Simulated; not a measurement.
The reference is SnF4 (space group I4/mmm, No. 139; a = 4.105 Å, c = 8.177 Å; layered, stacked along c, the Cartesian z axis).

Levels (PAW): PBEsol (420 eV, without spin-orbit coupling); r2SCAN (500 eV, without spin-orbit coupling).

The geometry is relaxed with PBEsol.

| Quantity | Value |
|---|---|
| PBEsol pressure | 0.00 GPa |
| PBEsol lowest conduction level above the VBM at special points | Γ 3.29 eV; M 4.35 eV; S₀ 5.55 eV; S 5.55 eV |
| PBEsol smallest direct gap | 3.54 eV |

Task: What does r2SCAN give at this geometry for the pressure, lowest conduction level above the VBM at special points and smallest direct gap?

Result: The pressure goes from zero to -1.96 GPa; the lowest conduction level above the VBM at special points goes from Γ 3.29 eV; M 4.35 eV; S₀ 5.55 eV; S 5.55 eV to Γ 4.13 eV; M 5.24 eV; S₀ 6.48 eV; S 6.48 eV; the smallest direct gap increases by 0.83 eV (3.54 eV → 4.37 eV).

Single points use the geometry relaxed with PBEsol. Their cutoffs differ, which shifts pressures a little. No phonon test of stability was made. No dispersion term is included in the PBEsol runs.
